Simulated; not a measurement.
H on the 1x1 (0001) surface of WC-type MoN (cut with top plane Mo), one in a 1x1 cell, energies for each (7.1 Å²). Energies are against ½ H2(g), without zero-point or thermal terms; each row is named by its start.

Host crystal: WC-type MoN, a metal or without a clear band gap (PBE).

The numbers are results of PBE (plane waves to 420 eV, PAW), not measurements.

Slab: 8 atoms (Mo4N3 and the H), 8.4 Å thick at the start under the adsorbate (thin: gaps and levels are the slab's own); k 12x12x1, smearing 0.1 eV, dipole-corrected; 3 atoms held, the rest relaxed; each run with such symmetry as its start has; no spin, no spin-orbit, no U, no dispersion correction.

A negative adsorption energy means that the adsorbate is more stable on the surface than in its reference. Starts that drift may end in the same place. Heights count from the host atoms within 0.3 Å of the top one.

```
starting site              E_ads (eV)  height (Å)  nearest host atom (Å)  bonded to  Δ work function (eV)  lateral drift (Å)
-------------------------  ----------  ----------  ---------------------  ---------  --------------------  -----------------
top Mo                          -0.03           ?                      ?         Mo                  2.12                0.0
over N at depth 1.4 Å           -0.69        1.13                Mo 2.01       3 Mo                  0.03                0.0
hollow Mo-Mo-Mo                 -1.03        1.10                Mo 1.99       3 Mo                 -0.18                0.0
bridge Mo-Mo (span 2.9 Å)       -1.03        1.10                Mo 1.99       3 Mo                 -0.18                0.8
```

Task: Complete the blanks.

Result: 
- top Mo, height (Å): 1.71
- top Mo, nearest host atom (Å): Mo 1.71
